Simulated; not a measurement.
Adsorption energy and surface dipole of O on the 1x1 (100) surface of rock-salt TiN (cut with top plane N + Ti), one in a 2x2 cell, started at the site 'top Ti', worked from the runs' numbers; total energies count from the potentials' own zero.

Host crystal: rock-salt TiN, a metal or without a clear band gap (PBE).

Calculation: RPBE, at the PBE geometry (plane waves to 420 eV, PAW).

Set-up: 33 atoms, 6.5 Å thick at the start under the adsorbate (thin: gaps and levels are the slab's own); mesh 5x5x1; 0.1 eV smearing; dipole correction on; single point; on the structure that PBE left under its start's symmetry; spin-polarised, no spin-orbit, no U, no dispersion correction. The starting moment vanished. At the end it is bonded to Ti. In PBE it is, or lies within 0.03 eV of, the lowest of the starts that converged; the order may differ at this level.

```json
[
 {"quantity": "slab with the adsorbate", "value": "-46850.384 eV"},
 {"quantity": "clean slab, same cell and mesh", "value": "-46280.585 eV"},
 {"quantity": "reference, ½ O2(g)", "value": "-566.945 eV"},
 {"quantity": "area of the cell", "value": "36.07 Å²"},
 {"quantity": "change of the step from the bottom to the top vacuum level", "value": "2.669 eV"}
]
```

Task: What is the adsorption energy against this reference?

Result: E(slab + adsorbate) − E(slab) − E(reference) = -2.86 eV, so in this state the adsorbate is more stable than in the reference, at a coverage of 2.77 a nm².

Task: What dipole does adsorption add to the slab along the outward normal (Helmholtz relation, ε₀ = 0.005526 e/(V·Å))?

Result: p = −ε₀·A·ΔV = -0.532 e·Å = -2.56 D; its negative end points to the vacuum, which raises the vacuum level.
